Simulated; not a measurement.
A periodic model of amorphous Ga24O38Sn:

```
CELL_PARAMETERS angstrom
      9.23624     0.00000     0.00000
      0.00000     9.23624     0.00000
      0.00000     0.00000     9.23624
ATOMIC_POSITIONS crystal
  Ga 0.12773 0.64399 0.52452
  Ga 0.24223 0.85394 0.77999
  Ga 0.05222 0.14900 0.80952
  Ga 0.65267 0.29012 0.05911
  Ga 0.05787 0.98762 0.46828
  Ga 0.78759 0.11445 0.62177
  Ga 0.45388 0.88035 0.09250
  Ga 0.98416 0.27689 0.21958
  Ga 0.47090 0.56599 0.54879
  Ga 0.44743 0.98832 0.52309
  Ga 0.96924 0.73939 0.22204
  Ga 0.11964 0.02871 0.09545
  Ga 0.67820 0.10444 0.28237
  Ga 0.80259 0.95807 0.97233
  Ga 0.20720 0.29819 0.57156
  Ga 0.54807 0.27532 0.69824
  Ga 0.58191 0.76763 0.78273
  Ga 0.91375 0.64953 0.77651
  Ga 0.73646 0.79936 0.47649
  Ga 0.34048 0.19948 0.26558
  Ga 0.62752 0.60169 0.23169
  Ga 0.12395 0.42463 0.93778
  Ga 0.27440 0.55866 0.22324
  Ga 0.47369 0.48370 0.92951
  O  0.44996 0.69449 0.18356
  O  0.53320 0.23784 0.21915
  O  0.63484 0.49446 0.06175
  O  0.95671 0.89966 0.09130
  O  0.74552 0.32760 0.66966
  O  0.83797 0.63252 0.58441
  O  0.94688 0.50334 0.90116
  O  0.11175 0.63697 0.14268
  O  0.52804 0.28689 0.89930
  O  0.85583 0.09182 0.82558
  O  0.22312 0.36122 0.26816
  O  0.63199 0.96798 0.07676
  O  0.77502 0.73214 0.28383
  O  0.57749 0.07880 0.65902
  O  0.40296 0.37871 0.60623
  O  0.76971 0.78603 0.85236
  O  0.78840 0.20068 0.42860
  O  0.30823 0.61238 0.43588
  O  0.58637 0.95228 0.37508
  O  0.18028 0.30342 0.78195
  O  0.61762 0.51195 0.41482
  O  0.55747 0.77592 0.58036
  O  0.06264 0.79409 0.39935
  O  0.11042 0.70511 0.72300
  O  0.89152 0.44412 0.27824
  O  0.06396 0.09756 0.29025
  O  0.86180 0.93913 0.54561
  O  0.29837 0.49421 0.01119
  O  0.52390 0.57580 0.76156
  O  0.41878 0.83278 0.88809
  O  0.27534 0.90538 0.59120
  O  0.31494 0.01583 0.15691
  O  0.07273 0.23699 0.03489
  O  0.05402 0.14347 0.59824
  O  0.06220 0.44754 0.53310
  O  0.32765 0.14882 0.45921
  O  0.80406 0.18138 0.12977
  O  0.15121 0.99161 0.89076
  Sn 0.82683 0.42539 0.48590
```

Methods: PBE, scalar-relativistic without spin-orbit coupling; r2SCAN, scalar-relativistic without spin-orbit coupling; HSE06, scalar-relativistic without spin-orbit coupling. Neutral PBE cell, which sets geometry, pressure and energy: sampling: a 2×2×2 Γ-centred mesh; Fermi-Dirac width 0.02 eV; no spin polarisation. Exact exchange is cut at the faces of this 9 Å cell, which leaves hybrid gaps a finite-size error.

The cell was made by melting and quenching with the CHGNet potential and then relaxed with DFT. O atoms were pushed apart during the dynamics, to hinder bonds among them. The hot cell started wider than the set density and was brought back towards it in steps. It is the lowest in DFT energy of 2 quenches. It is a model cell: composition and starting density were chosen by hand, and all elements were melted together. No dispersion term was used. The quench was far faster than any real one, so the model tends to hold more defects than a real film. A cell of this size samples the disorder only roughly. The volume was held where the preparation left it. Cycles of charging lowered its energy after that relaxation.

Question: Give the pressure, the energy against reference phases and the spacing of the highest filled and lowest empty levels.

Answer: 
* **Pressure on a 2×2×2 Γ-centred mesh**: -0.94 GPa
* **Largest force and stress component on that mesh (the relaxation ran on the zone centre alone)**: 0.06 eV/Å and 2.6 GPa
* **Energy relative to beta Ga2O3 + rutile SnO2 (lowest mix at this level among the phases computed, not always the ambient ones)**: 0.140 eV/atom
* **Level gap on a 2×2×2 Γ-centred mesh (PBE)**: 1.38 eV
* **Level gap at the zone centre (PBE)**: 1.40 eV
* **Level gap at the zone centre (r2SCAN)**: 1.90 eV
* **Level gap at the zone centre (HSE06)**: 3.02 eV
* **Distance between the nearest levels spread over more than a fifth of the atoms or a third of the atoms of their main element (six at least) (PBE, zone centre)**: 1.86 eV

Question: At PBE and the zone centre, how localised are the states just below and above the Fermi level (participation number: the atoms over which a state spreads)?

Answer: The highest filled state is spread over 4.5 atoms' worth, largest on O32, with weights by element (charge in smoothed Voronoi cells) O 0.95, Ga 0.05, Sn 0.00. The lowest empty state is spread over 58.9 atoms' worth, largest on Sn63, with weights by element (charge in smoothed Voronoi cells) O 0.53, Ga 0.44, Sn 0.03.

At PBE the levels at the filled edge of the gap are localised (band-tail or defect states), and the nearest spread-out levels lie 1.9 eV apart at the zone centre.

Neighbours within Ga-Ga 2.68 Å, Ga-O 2.56 Å, Ga-Sn 2.87 Å, O-O 1.58 Å, O-Sn 2.46 Å, Sn-Sn 3.06 Å count as bonded. Two cations that share two anions don't count as bonded, nor two that share one unless they lie closer than Ga-Ga 2.61 Å, Ga-Sn 2.79 Å, Sn-Sn 2.97 Å.

Added carriers, by PBE, scalar-relativistic without spin-orbit coupling run with an electronic-structure code on the zone centre alone. Charged cells keep the cell fixed and stand in a uniform background, with no image correction, at a width of 0.01 eV; where the count is odd the moment is locked at 1 μB, unless the neutral cell bore moments. Each starts from the undistorted neutral geometry alone. PBE's self-interaction favours spread-out carriers, so it can miss traps that a hybrid finds.

Question: What happens at PBE when the cell takes an extra electron and the atoms relax?

Answer: Relaxation lowers the charged cell by 0.01 eV. The largest moves are O27 0.02 Å, O55 0.02 Å, Ga4 0.02 Å, O36 0.02 Å. The level that holds the added charge spreads over 58.8 atoms' worth, most on Sn63 (weight 0.03): a carrier spread over the cell. No bond crosses its cut-off with a change of over 0.15 Å (metal-metal contacts aside). Made neutral again at that geometry, the cell lies +0.01 eV from the neutral start.

Question: What happens at PBE when the cell takes a hole and the atoms relax?

Answer: Relaxation lowers the charged cell by 0.26 eV. The largest moves are O32 0.63 Å, O52 0.19 Å, O28 0.14 Å, Ga8 0.11 Å. The level that was emptied spreads over 3.3 atoms' worth, most on O49 (weight 0.41): a localised (trapped) carrier, which neighbours of that atom can share. No bond crosses its cut-off with a change of over 0.15 Å (metal-metal contacts aside). Made neutral again at that geometry, the cell lies +0.77 eV from the neutral start (a closed shell was imposed there, with levels 0.12 eV apart, so this is an upper bound).
